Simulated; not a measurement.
**BeS: energy against strain**

BeS (zinc blende, F-43m, 14.492 Å³/atom at rest) under an equal strain ε in the (001) plane with the normal axis free, as in a coherent film. PBE in a plane-wave DFT program (PAW, default set), 420 eV, 12×12×12 Γ-centred mesh, Fermi-Dirac smearing 0.05 eV; ions are relaxed within the symmetry of each cell.

Here s stands for strain and y for E less E0.

```
strain (%)  E less E0 (meV/atom)
----------  --------------------
-1.50                       3.60
-1.00                       1.58
-0.50                       0.39
0.00                        0.00
0.50                        0.38
1.00                        1.52
1.50                        3.37
3.00                           ?
```

The 7 complete rows are fitted with a parabola, y against s. Least squares gives y = -0.001 - 0.0586·s + 1.5495·s². Residuals (row less fit): 0.027, -0.027, -0.026, 0.001, 0.023, 0.030, -0.027; standard error 0.033 (degrees of freedom: 4). Twice the quadratic coefficient over the volume, 2 × 1.5495 meV × 10⁴ × 0.1602 / 14.492 Å³, is twice the biaxial elastic modulus of this plane = 343 ± 3 GPa.

Predict the withheld y at s = 3.00 from the fit, and compare with the calculation.

y = -0.001 - 0.0586 × 3.0 + 1.5495 × 3.0² = 13.769 meV/atom. The calculation gives 13.06 meV/atom, 0.709 meV/atom below the prediction (5.4 % of the range of y in the table). The row lies outside the fitted rows, so this is an extrapolation. From the scatter of the fitted rows alone, a prediction at this place has a standard error of 0.125 meV/atom, so the miss is 5.7 times that.

One order more, fitted to all 13 runs of the series, follows each within 0.01, so the miss is the next term of a smooth law. Rows are the converged runs of the series near zero and its far end; series whose fitted rows scatter by over a few per cent of the range, as at a crossing or softening among them, aren't shown in this form. Most that stay on the fit to the last digits aren't either.
